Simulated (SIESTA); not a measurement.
## Short convergence ladders for a (110) slab of GaN (cut from a parent of space group no. 216; 8 atoms in the cell)

```
CELL_PARAMETERS angstrom
      4.49740     0.00000     0.00000
      0.00000     3.18014     0.00000
      0.00000     0.00000    18.77021
ATOMIC_POSITIONS crystal
  Ga 0.00000 0.75000 0.45765
  Ga 0.50000 0.25000 0.37293
  Ga 0.00000 0.75000 0.62707
  Ga 0.50000 0.25000 0.54235
  N  0.25000 0.75000 0.37293
  N  0.75000 0.25000 0.45765
  N  0.25000 0.75000 0.54235
  N  0.75000 0.25000 0.62707
```

Base method: GGA PBE, numerical atomic orbitals DZP, PseudoDojo PBE standard norm-conserving potentials (rewritten from UPF to PSML) (SIESTA 5.4.2).

Base settings: XC.functional = GGA; XC.authors = PBE; potentials = PseudoDojo PBE standard; PAO.BasisSize = DZP; PAO.EnergyShift = 0.005 Ry; MeshCutoff = 350 Ry; kgrid.MonkhorstPack = 3 4 1; OccupationFunction = FD; ElectronicTemperature = 0.02 eV; MaxSCFIterations = 150.

Core times come from one kind of shared machine, to one figure; runs under 30 s give none. Ratios within a factor of two of each other, as all those of the vacuum ladder are, rank no setting as cheaper.

**The vacuum**

The mesh stays at the base's, so the ladder's end is converged at best in this setting alone.

Only quantities that move along the ladder and can be compared are tabulated; forces are left out, as grid noise moves with the cell; the gap is left out on so coarse a mesh.

```tsv
vacuum between outermost atoms (Å)	free energy less the last step's (meV/atom)	core time / last (rough)
3.0	-64.60	1
5.0	-6.26	0.8
7.0	-0.10	0.7
10.0	0.15	0.8
14.0	0.00	0.6
30.0	0.00	1
```

Smallest vacuum between outermost atoms (Å) that holds the free energy within 2 meV/atom of the last step, with all finer ones: 7.0; the step before is off by 6.3 meV/atom.

**The k-point mesh**

Only quantities that move along the ladder and can be compared are tabulated.

| kgrid.MonkhorstPack | free energy less the last step's (meV/atom) | largest difference of a force vector from the last step's (eV/Å) | gap on the mesh (eV) | core time / last (rough) |
|---|---|---|---|---|
| 2 2 1 | 160.62 | 0.169 | 0.745 | 0.4 |
| 3 4 1 | 8.24 | 0.015 | 0.815 | 0.6 |
| 4 5 1 | 2.44 | 0.008 | 0.839 | 0.4 |
| 5 7 1 | 0.36 | 0.004 | 0.828 | 0.5 |
| 6 9 1 | 0.07 | 0.001 | 0.822 | 0.6 |
| 14 19 1 | 0.00 | 0.000 | 0.816 | 1 |

Coarsest kgrid.MonkhorstPack that holds the forces within 0.02 eV/Å of the last step, with all finer ones: 3 4 1; the step before is off by 0.17 eV/Å.

Coarsest kgrid.MonkhorstPack that holds the free energy within 5 meV/atom of the last step, with all finer ones: 4 5 1, at about 0.4 of the last step's time; the step before is off by 8.2 meV/atom.

The gap on the mesh rises to 0.839 eV at 4 5 1, then falls steadily to 0.816 eV; it does not approach its last value from one side.

**The cutoff of the real-space grid**

The mesh stays at the base's, so the ladder's end is converged at best in this setting alone.

Only quantities that move along the ladder and can be compared are tabulated; the gap is left out on so coarse a mesh.

| MeshCutoff | free energy less the last step's (meV/atom) | largest difference of a force vector from the last step's (eV/Å) | core time / last (rough) |
|---|---|---|---|
| 175 Ry (177 Ry used) | -10.52 | 0.014 | 0.09 |
| 210 Ry (219 Ry used) | -5.80 | 0.004 | 0.1 |
| 245 Ry (246 Ry used) | -4.22 | 0.003 | 0.2 |
| 350 Ry (354 Ry used) | -1.49 | 0.001 | 0.3 |
| 420 Ry (437 Ry used) | -0.75 | 0.002 | 0.4 |
| 700 Ry (706 Ry used) | 0.00 | 0.000 | 1 |

Coarsest MeshCutoff that holds the free energy within 5 meV/atom of the last step, with all finer ones: 245 Ry (246 Ry used), at about 0.2 of the last step's time; the step before is off by 5.8 meV/atom.

Coarsest MeshCutoff that holds the forces within 0.005 eV/Å of the last step, with all finer ones: 210 Ry (219 Ry used), at about 0.1 of the last step's time; the step before is off by 0.014 eV/Å.

On the base run: the starting cell has typed, rounded lattice constants, without a prior relaxation at this level. The slab is cut from that crystal, and its faces are unrelaxed. Its lattice was rescaled by up to half a per cent. Spin polarisation is off, though cut faces can carry moments; a gap of a slab can lie between surface states. Values carry the incompleteness of an atom-centred basis. In the base run, forces exceed 1 eV/Å.
